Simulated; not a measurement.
KNbO3 under load (space group R-3m): band-edge transport data

Data:

```
CELL_PARAMETERS angstrom
      3.98880     0.00706     0.00706
      0.00706     3.98880     0.00706
      0.00706     0.00706     3.98880
ATOMIC_POSITIONS crystal
  K  0.00000 0.00000 0.00000
  Nb 0.50000 0.50000 0.50000
  O  0.00000 0.50000 0.50000
  O  0.50000 0.00000 0.50000
  O  0.50000 0.50000 0.00000
```

The numbers are results of PBEsol with spin-orbit coupling, rigid bands (plane waves, PAW), not measurements. Condition of this run: uniaxial stress along [111] of -1 GPa (compression positive) (the target of the relaxation). Cell: cell and atoms relaxed with PBEsol, then loaded as said.

```yaml
band_gap: 1.48 eV
electron conductivity mass (300 K, dilute): 0.46 mₑ
hole conductivity mass (300 K, dilute): 2.0 mₑ
effective density of states N_c (300 K): 2.3e19 cm⁻³
effective density of states N_v (300 K): 3.9e20 cm⁻³
density_of_states_mass_electrons: 0.95 mₑ
density_of_states_mass_holes: 6.3 mₑ
Seebeck coefficient, n-type 1e19 cm⁻³, 300 K: -349 μV/K
best n-type power factor at 300 K for τ = 10 fs (best axis; densities from 1e16 to 1e21 cm⁻³ tried, whether or not they can be reached): 26 μW/(cm·K²) at 3e20 cm⁻³
Seebeck coefficient, p-type 1e19 cm⁻³, 300 K: 553 μV/K
```

Rigid bands; masses and Seebeck coefficients take one relaxation time τ for all states and one kind of carrier; polarons and phonon drag are left out.
